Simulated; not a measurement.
## Corundum Ga2O3 (metastable phase)

Method: dielectric-dependent PBE hybrid (plane waves, PAW).

Settings: plane-wave cutoff 460 eV, 6×6×6 k mesh, Fermi–Dirac smearing 0.01 eV, exact-exchange fraction 0.231 as found, scalar-relativistic PAW data made under PBE.

Cell: measured lattice: a = b = 4.9800 Å, c = 13.4300 Å, α = β = 90.00°, γ = 120.00°.

For corundum Ga2O3 (metastable phase), the band gap is 5.17 eV (on the SCF k mesh) (indirect). The smallest direct gap on the k points sampled is 5.41 eV.

Note: cell and atoms aren't relaxed at this level (largest force component 0.07 eV/Å, pressure 0.9 GPa).

Spin–orbit coupling is not included.

Computed values are for the static lattice.

Computing time: around 7 core-minutes (rough).

The program is a code for electronic structure.
